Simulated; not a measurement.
System: Ti-vacancy pair (Ti on one host Cu site, one Cu site vacant) in fcc Cu (neutral cell). Calculation: PBE, PAW (plane waves to 420 eV).

Cell of 32 host sites held at the relaxed PBE lattice; a 2×2×2 k-point mesh shifted by half a step; Fermi-Dirac width 0.10 eV, spin-restricted; finite-size errors left in. Energies are static. Forms of the defect that were not tried may lie lower. The start lies 0.070 eV above the lowest site run (PBE).

Barriers: single points on a 4×4×4 k-point mesh shifted by half a step at the bands' geometries (they differ from the bands' own by up to 0.24 eV, and are uncertain by about as much).

Relaxed starting cell (atoms counted from 1):

```
CELL_PARAMETERS angstrom
      7.26000     0.00000     0.00000
      0.00000     7.26000     0.00000
      0.00000     0.00000     7.26000
ATOMIC_POSITIONS crystal
  Ti 0.99951 0.01350 0.01487
  Cu 0.99957 0.00536 0.49424
  Cu 0.99960 0.49320 0.00634
  Cu 0.99965 0.49708 0.49833
  Cu 0.49947 0.99967 0.00094
  Cu 0.49955 0.00063 0.50478
  Cu 0.49956 0.50360 0.00175
  Cu 0.49960 0.49986 0.50114
  Cu 0.99954 0.25288 0.75064
  Cu 0.99957 0.74942 0.25418
  Cu 0.99940 0.75296 0.75392
  Cu 0.49952 0.25157 0.25254
  Cu 0.49941 0.25125 0.74803
  Cu 0.49946 0.74671 0.25255
  Cu 0.49957 0.75031 0.75150
  Cu 0.25634 0.00069 0.25541
  Cu 0.24810 0.00167 0.75033
  Cu 0.24656 0.49638 0.25161
  Cu 0.24813 0.49994 0.75051
  Cu 0.74254 0.00034 0.25513
  Cu 0.75093 0.00176 0.75029
  Cu 0.75240 0.49633 0.25156
  Cu 0.75107 0.49974 0.75028
  Cu 0.25628 0.25403 0.00177
  Cu 0.24694 0.25034 0.49779
  Cu 0.24821 0.74915 0.00300
  Cu 0.24823 0.74915 0.50099
  Cu 0.74259 0.25400 0.00144
  Cu 0.75221 0.25035 0.49756
  Cu 0.75090 0.74902 0.00295
  Cu 0.75087 0.74921 0.50086
```

End state 1 differs by these moves (Å; atoms that move under 0.08 Å are left out):

```json
[
 {"atom": "1", "element": "Ti", "Δx": "0.00", "Δy": "1.62", "Δz": "1.62"},
 {"atom": "2", "element": "Cu", "Δx": "0.00", "Δy": "-0.06", "Δz": "0.06"},
 {"atom": "10", "element": "Cu", "Δx": "0.00", "Δy": "0.06", "Δz": "-0.06"}
]
```

**Question.** What forward and backward barriers to end state 1 does PBE, PAW give?

**Answer.** forward 0.50 eV, backward 0.50 eV; at the saddle point atom 1 has neighbours 4 Cu at 2.46, 4 Cu at 2.81 Å. The program found a first-order saddle point.

End state 2 differs by these moves (Å; atoms that move under 0.08 Å are left out):

| atom | element | Δx | Δy | Δz |
|---|---|---|---|---|
| 1 | Ti | -0.02 | -0.10 | -0.08 |
| 22 | Cu | 1.76 | -1.75 | 0.02 |

**Question.** What is the computed forward and backward barriers to end state 2 (PBE, PAW)?

**Answer.** forward 0.65 eV, backward 0.72 eV; at the saddle point atom 22 has neighbours 2 Cu at 2.37, Cu at 2.37, Cu at 2.39, Cu at 2.70, Cu at 2.79, Cu at 2.83, Cu at 2.87 Å. The program found a first-order saddle point.
